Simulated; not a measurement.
A periodic model of molten Si₁₀B₂₀O₅₀: The frame is taken from the liquid, at a set temperature of 2600 K (mean kinetic temperature of the stretch 2638 K), run with the CHGNet potential and a short-range wall. O atoms were pushed apart under 1.9 Å during the dynamics, to hinder bonds among them. The volume is set by the preparation, not predicted. It is a model cell: composition and starting density were chosen by hand, and all elements were melted together. The stretch lasted under a few ps.

```
B2O5Si
1.0
   10.16423     0.00000     0.00000
    0.00000    10.16423     0.00000
    0.00000     0.00000    10.16423
Si B O
10 20 50
Direct
  0.12165   0.75987   0.78528
  0.76371   0.09530   0.50070
  0.71710   0.07722   0.09892
  0.44276   0.24390   0.76977
  0.51874   0.22285   0.44707
  0.82147   0.73272   0.84758
  0.55831   0.51938   0.43978
  0.36858   0.74670   0.36370
  0.61840   0.92113   0.27969
  0.13826   0.29973   0.29342
  0.77633   0.81637   0.11521
  0.71713   0.45039   0.24424
  0.66273   0.74210   0.55975
  0.05276   0.33798   0.70594
  0.32615   0.17008   0.24174
  0.01543   0.11596   0.41583
  0.85240   0.46982   0.75975
  0.86354   0.60662   0.51849
  0.59278   0.40954   0.04709
  0.13495   0.97725   0.31920
  0.19933   0.55320   0.91948
  0.16233   0.78890   0.51978
  0.03605   0.46617   0.48358
  0.65131   0.18851   0.89900
  0.18483   0.94462   0.96576
  0.18129   0.18818   0.86734
  0.22264   0.76327   0.09799
  0.44897   0.48945   0.89540
  0.88392   0.27931   0.20680
  0.69027   0.94049   0.69866
  0.18194   0.89099   0.07534
  0.13322   0.62568   0.81776
  0.28261   0.28835   0.21890
  0.18269   0.92716   0.42878
  0.80365   0.93996   0.09314
  0.44102   0.60002   0.33696
  0.84725   0.41989   0.20621
  0.13542   0.42588   0.37471
  0.62659   0.84683   0.62745
  0.08523   0.45739   0.62658
  0.29401   0.26449   0.87397
  0.55992   0.52616   0.97289
  0.00020   0.04331   0.30721
  0.21201   0.87405   0.84843
  0.77428   0.20508   0.17059
  0.50118   0.83897   0.38229
  0.78519   0.73965   0.52169
  0.08931   0.82103   0.62282
  0.84861   0.51056   0.62343
  0.67528   0.21006   0.44339
  0.70474   0.48858   0.37440
  0.17543   0.64390   0.05359
  0.96742   0.77753   0.83968
  0.70429   0.80359   0.23626
  0.10560   0.24310   0.77038
  0.77261   0.13193   0.94295
  0.58336   0.42477   0.17622
  0.96197   0.57899   0.43814
  0.28342   0.76932   0.22163
  0.47164   0.15556   0.30746
  0.12799   0.20340   0.42116
  0.59083   0.60929   0.57211
  0.48997   0.38356   0.47209
  0.92048   0.33370   0.75144
  0.71513   0.84977   0.82156
  0.47446   0.15807   0.60579
  0.74196   0.06801   0.66857
  0.69787   0.98041   0.40751
  0.76143   0.70949   0.02232
  0.45151   0.40013   0.77218
  0.15400   0.07847   0.94802
  0.57216   0.00306   0.16237
  0.81424   0.57758   0.82518
  0.22296   0.05555   0.25144
  0.32580   0.54060   0.91447
  0.56386   0.15095   0.79857
  0.92496   0.09655   0.52026
  0.01137   0.25936   0.19625
  0.27331   0.70981   0.49486
  0.58642   0.27789   0.99146
```

All values below come from PBE, scalar-relativistic without spin-orbit coupling (plane waves to 420 eV, PAW). Sampling: the zone centre alone; Fermi-Dirac width 0.1 eV; no spin polarisation.

**Question.** What static pressure (without the ions' kinetic part) does the frame have on this sampling and cutoff?

**Answer.** -1.47 GPa

**Question.** Give the DFT forces beside those of the CHGNet potential, and the mean absolute difference of the components.

**Answer.** 
```tsv
atom	Fx	Fy	Fz	Fx CHGNet	Fy CHGNet	Fz CHGNet
Si1	-4.76	12.74	-3.78	-4.16	12.54	-3.85
Si2	0.13	-2.93	2.02	0.60	-2.49	1.89
Si3	1.60	-1.49	-1.89	1.23	-1.05	-2.00
Si4	-3.05	0.20	-2.77	-2.71	0.25	-2.14
Si5	-2.43	0.99	3.23	-2.16	0.60	3.05
Si6	-2.99	1.38	5.36	-2.90	1.05	4.98
Si7	-2.19	3.28	-0.84	-1.60	3.21	-0.71
Si8	1.37	-2.16	-2.49	0.77	-1.69	-2.33
Si9	-1.84	-3.15	7.95	-1.76	-2.86	7.53
Si10	-0.94	-2.51	-1.09	-1.01	-3.00	-1.01
B11	-3.52	-4.53	-0.49	-3.14	-4.50	-0.35
B12	-0.96	-0.77	0.62	-0.58	-0.70	0.22
B13	-2.51	-3.38	1.28	-2.06	-3.36	0.97
B14	-3.35	3.54	-1.02	-3.62	3.40	-0.83
B15	1.06	-5.57	3.62	0.84	-5.65	3.15
B16	0.67	0.33	1.79	0.35	1.18	2.02
B17	1.70	-0.27	-5.66	1.60	-0.84	-5.12
B18	-3.64	0.94	3.73	-3.59	0.73	4.11
B19	-1.41	-0.62	-1.79	-0.89	-0.65	-1.77
B20	0.02	3.78	-0.60	0.81	2.76	-0.52
B21	-0.12	7.54	1.63	-0.79	5.17	2.14
B22	3.18	3.34	-1.63	2.68	2.98	-2.15
B23	4.37	2.17	0.12	3.88	0.96	0.22
B24	-0.01	-0.05	1.19	0.30	-0.03	1.19
B25	-0.64	3.90	-6.36	-0.31	4.15	-6.33
B26	0.63	-0.98	0.02	0.78	-0.47	0.41
B27	-0.30	-2.22	3.56	-0.21	-2.38	2.81
B28	1.02	-1.20	-2.57	0.27	-0.92	-1.94
B29	-2.88	3.17	-2.60	-2.84	3.16	-1.46
B30	1.69	-1.49	1.49	1.40	-1.11	1.85
O31	-0.66	-2.36	3.11	-0.90	-2.44	3.19
O32	3.06	-14.21	3.11	3.30	-13.46	3.11
O33	-0.68	1.37	-0.86	-0.47	1.52	-0.96
O34	-0.87	-4.52	1.85	-0.93	-4.38	2.08
O35	1.89	3.41	-1.11	2.04	3.44	-1.28
O36	1.60	-0.67	1.93	1.65	-0.81	1.81
O37	-1.54	-1.27	0.38	-1.87	-1.21	0.27
O38	-2.99	5.07	3.60	-2.98	5.67	3.85
O39	-2.36	2.20	-0.92	-2.47	2.22	-0.99
O40	-0.54	-3.38	-2.92	-0.35	-2.98	-2.95
O41	2.83	-2.56	-0.39	3.06	-2.67	-0.37
O42	-2.09	-2.60	-1.55	-1.98	-2.68	-1.65
O43	1.20	-3.46	-0.34	0.59	-3.08	-0.48
O44	0.50	-0.22	0.03	0.44	-0.01	0.22
O45	1.16	-0.30	2.38	1.06	-0.42	2.10
O46	-0.78	1.54	-1.58	-1.00	1.39	-1.50
O47	5.32	-3.88	-1.58	5.11	-3.80	-1.71
O48	0.85	-2.45	1.78	0.88	-2.27	1.89
O49	-0.60	0.61	-2.17	-0.77	1.12	-2.56
O50	1.54	2.02	0.21	1.46	2.00	0.18
O51	-0.39	0.42	-1.49	-0.57	0.52	-1.22
O52	-0.15	-1.18	-1.99	0.15	-0.25	-2.02
O53	1.65	1.62	-0.47	1.34	1.79	-0.45
O54	2.43	-3.51	-2.01	2.31	-3.63	-1.91
O55	2.04	-3.22	0.49	1.98	-3.27	0.08
O56	-4.42	0.10	-0.36	-4.54	0.19	-0.54
O57	4.47	0.51	2.37	4.12	0.30	2.47
O58	2.09	-1.53	-0.37	2.23	-1.20	-0.62
O59	1.06	-0.62	1.21	1.31	-0.57	1.87
O60	-4.24	0.93	-0.39	-4.25	0.99	-0.29
O61	-2.66	-1.94	1.58	-2.52	-2.20	1.57
O62	0.22	2.31	-1.21	0.17	2.16	-1.23
O63	-0.58	-2.37	-0.17	-0.72	-2.39	-0.23
O64	-2.97	4.37	1.74	-2.80	4.56	1.58
O65	0.87	2.23	-1.47	0.93	2.29	-1.48
O66	-1.96	2.51	-1.74	-2.26	2.37	-2.18
O67	-1.24	-3.56	-1.22	-0.98	-3.64	-1.31
O68	1.04	0.69	-0.16	0.99	0.59	-0.19
O69	2.52	2.73	0.23	2.35	2.77	0.46
O70	1.78	3.10	2.20	1.88	3.02	1.84
O71	0.44	1.10	-1.11	0.36	0.98	-1.30
O72	0.91	4.03	-4.79	0.65	3.75	-4.34
O73	-0.22	-2.58	1.65	-0.08	-2.60	1.47
O74	4.25	3.36	-2.07	4.40	3.42	-2.31
O75	2.06	-1.82	-0.08	2.35	-1.34	-0.48
O76	2.99	-0.78	4.39	2.59	-0.60	4.68
O77	0.34	1.89	-1.73	0.39	1.49	-1.70
O78	2.09	0.15	0.25	2.23	0.10	-0.10
O79	-2.21	1.44	0.06	-1.90	1.61	0.10
O80	1.04	1.28	-0.35	0.84	1.25	-0.53
```
(forces in eV/Å)
Mean absolute difference 0.243 eV/Å against an r.m.s. DFT component of 2.69 eV/Å.
